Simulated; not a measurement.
# SnO2, pressure series

The parent structure is SnO2 in the rutile structure (space group P4_2/mnm, No. 136).

```xyz
6
Lattice="4.8276 0.0000 0.0000 0.0000 4.8276 0.0000 0.0000 0.0000 3.2381" Properties=species:S:1:pos:R:3 pbc="T T T"
Sn     0.0000     0.0000     0.0000
Sn     2.4138     2.4138     1.6191
O      1.4800     1.4800     0.0000
O      3.8938     0.9337     1.6191
O      0.9337     3.8938     1.6191
O      3.3475     3.3475     0.0000
```

Cell and atoms are relaxed at each pressure.

Calculations: PBE, no SOC.

| change | band gap | hole mass | lattice parameter a | c/a ratio |
|---|---|---|---|---|
| base | 0.68 eV | – | 4.828 Å | 0.671 |
| pressure −2 GPa | 0.57 eV | 1.9 mₑ along c, 1.3 mₑ across (at Γ) | 4.853 Å | 0.669 |
| pressure −1 GPa | 0.62 eV | 1.9 mₑ along c, 1.3 mₑ across (at Γ) | 4.840 Å | 0.670 |
| pressure 0.9 GPa | 0.73 eV | 1.9 mₑ along c, 1.3 mₑ across (at Γ) | 4.817 Å | 0.672 |
| pressure 2.1 GPa | 0.79 eV | – | 4.803 Å | 0.673 |
| pressure 4.5 GPa | 0.92 eV | 1.8 mₑ along c, 1.3 mₑ across (at Γ) | 4.777 Å | 0.675 |
| pressure 9 GPa | 1.15 eV | 1.7 mₑ along c, 1.3 mₑ across (at Γ) | 4.734 Å | 0.678 |
| pressure 15 GPa | 1.44 eV | 1.6 mₑ along c, 1.3 mₑ across (at Γ) | 4.684 Å | 0.682 |
| pressure 22.5 GPa | 1.77 eV | 1.6 mₑ along c, 1.2 mₑ across (at Γ) | 4.630 Å | 0.687 |
| pressure 30 GPa | 2.08 eV | – | 4.582 Å | 0.690 |

Load acts through the strain it causes; cell and atoms are relaxed under it. Masses are band curvatures over ±0.01 Å⁻¹ around the edge. No phonon test of stability was made. No other phases were tried under pressure.
